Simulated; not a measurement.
## InN, response to strain

The parent structure is InN in the wurtzite structure (space group P6_3mc, No. 186).

```yaml
crystal:
  lattice:
    - [3.54750, 0.00000, 0.00000]
    - [-1.77375, 3.07222, 0.00000]
    - [0.00000, 0.00000, 5.72256]
  atoms:
    - { symbol: In, position: [0.66667, 0.33333, 0.00226] }
    - { symbol: In, position: [0.33333, 0.66667, 0.50226] }
    - { symbol: N, position: [0.66667, 0.33333, 0.62294] }
    - { symbol: N, position: [0.33333, 0.66667, 0.12294] }
```

Cartesian axes are those of the cell as printed.

Strains are applied to the cell and any free atomic positions relax; under biaxial strain the out-of-plane vector relaxes too; under stress the whole cell relaxes.

Level of theory: r2SCAN (PAW; 500 eV plane waves; no spin-orbit coupling).

Notes on the quantities. band gap: uncertain: the Fermi level lies in a band; the base alone; pressure: mean of the normal stresses, compression positive.

```csv
case,band gap,pressure,volume per atom
base,0.07 eV,0.0 GPa,15.59 Å³
"biaxial strain −4.41 %, plane normal [001], relaxed out of plane",zero,8.7 GPa,14.73 Å³
"biaxial strain −1.51 %, plane normal [001], relaxed out of plane",zero,2.8 GPa,15.30 Å³
"biaxial strain +3.26 %, plane normal [001], relaxed out of plane",zero,(withheld),(withheld)
"biaxial strain +4.45 %, plane normal [001], relaxed out of plane",zero,-6.6 GPa,16.36 Å³
isotropic strain −0.93 %,0.14 eV,4.19 GPa,15.16 Å³
uniaxial strain ε_xx = +5.13 %,zero,-6.4 GPa,16.39 Å³
uniaxial strain ε_yy = −3.41 %,zero,5.2 GPa,15.06 Å³
uniaxial strain ε_zz = +3.87 %,zero,-4.8 GPa,16.20 Å³
"uniaxial stress, 3 GPa tension along z",zero,–,15.71 Å³
```

Problem. What belongs in the blanks?

Solution. 
- biaxial strain +3.26 %, plane normal [001], relaxed out of plane, pressure: -5.0 GPa
- biaxial strain +3.26 %, plane normal [001], relaxed out of plane, volume per atom: 16.17 Å³

The mesh was chosen for an insulator and is coarse for the gapless case. Stability under load was not tested beyond the relaxation. All final runs are without spin polarisation. Gaps under 0.05 eV, about the width of the smearing, are given as zero. A zero or small gap of InN can be the functional's error rather than a property of the material.
